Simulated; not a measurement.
The first run of each system starts from parallel moments on all its atoms from V to Ni; any other order comes from its own run or couplings.

## FeNi$_{3}$: ordering temperature by several functionals

Here is the system:

```
FeNi3
1.0
    3.51042     0.00000     0.00000
    0.00000     3.51042     0.00000
    0.00000     0.00000     3.51042
Fe Ni
1 3
Direct
  0.00000   0.00000   0.00000
  0.00000   0.50000   0.50000
  0.50000   0.00000   0.50000
  0.50000   0.50000   0.00000
```

All levels run on one cell, taken as given; the pressures of the states tabled below differ: LDA -12, PBE 6, PBEsol -4 GPa.

All runs by the program (plane waves, PAW, no spin-orbit coupling). Each level starts from the same collinear signs and may move once to an order that its couplings favour. T is the Tyablikov value of a classical Heisenberg model on couplings at constrained moments; it is listed only where the order reached is stable and of the measured type (ferro-, ferri- or compensated antiferromagnetic; the pattern itself was not checked), and not for crystals whose measured order is non-collinear or of long period.

```json
[
 {"level": "LDA", "largest site moment (μB, in a sphere of 0.41 times the shortest bond)": "2.78", "state reached": "ferromagnetic, metal", "T (K)": "730", "rough cost of the first couplings against PBE (one kind of shared host)": "within a factor of 2"},
 {"level": "PBE", "largest site moment (μB, in a sphere of 0.41 times the shortest bond)": "2.86", "state reached": "ferromagnetic, metal", "T (K)": "820", "rough cost of the first couplings against PBE (one kind of shared host)": "1"},
 {"level": "PBEsol", "largest site moment (μB, in a sphere of 0.41 times the shortest bond)": "2.85", "state reached": "ferromagnetic, metal", "T (K)": "800", "rough cost of the first couplings against PBE (one kind of shared host)": "within a factor of 2"}
]
```

How do these compare with the measured Curie temperature?

Measured: 863 K (measured; Marian Arale Brännvall, Gabriel Persson, Luis Casillas-Trujillo et al., Physical Review Materials (2024), arXiv:2406.02084). LDA gives 0.85 times that; PBE gives 0.95 times that; PBEsol gives 0.92 times that. Classical moments lower the value against quantum spins, most for small spins. The runs are on the chemically ordered crystal, whereas on heating FeNi$_{3}$ loses that order below its Curie temperature, so the measured value is that of the disordered fcc alloy and the ratios aren't a clean test of the functionals.

The program is a code for electronic structure.
